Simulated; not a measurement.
# A computed series for KBr: response to strain

Take KBr in the rock salt structure (space group Fm-3m, No. 225; a = 6.705 Å) as the base.

Strains are applied to the cell and any free atomic positions relax.

All numbers come from PBE, PAW, 420 eV (without spin-orbit coupling).

```
isotropic strain (%)  pressure (GPa)
--------------------  --------------
-2.5                             1.2
-2                               0.9
-1.5                             0.7
-0.5                             0.2
0                                0.0
0.5                                ?
1                               -0.4
1.5                             -0.5
2                               -0.7
```

Q: Fit P = P₀ − Bδ + Cδ² with δ = (1 + ε)³ − 1 to the rows shown and predict the withheld row.

A: Least squares on the printed values gives P₀ = 0.0 GPa, B = 13.5 GPa, C = 38.5 GPa (largest residual 0.0 GPa); this predicts -0.2 GPa, and the run gives -0.2 GPa, in agreement.

Stability against distortions was not tested.
